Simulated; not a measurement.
Data:

```
BP
1.0
    3.20471     0.00000     0.00000
    0.00000     3.20471     0.00000
    1.60235     1.60235     2.26607
B P
1 1
Direct
  0.00000   0.00000   0.00000
  0.75000   0.25000   0.50000
```

Space group of this cell: F-43m, zinc blende. The cell is taken as given.

These are r2SCAN (plane waves, PAW) values and carry that method's errors.

The current runs along the normal of the first two printed vectors; no spin-orbit coupling. Scaled by the factor s: both lengths across the current (ions clamped). Meshes 14×14×14 and 10×10 across the current in all rows.

| s | mean pressure (GPa) | band gap (eV) |
|---|---|---|
| 0.98 | 7.9 | 1.19 |
| 1.00 | 0.5 | 1.41 |
| 1.02 | -5.8 | ? |

**Question.** Take the slope of the band gap against ln s from the two given rows, extrapolate to s = 1.02, and say what the run there gives.

**Answer.** Slope = (1.19 − 1.41) / ln 0.98 = 10.9 eV. The line gives 1.41 + (10.9) × ln 1.02 = 1.63 eV. The run gives 1.16 eV, 0.47 eV under the line, 216 % of the predicted step.
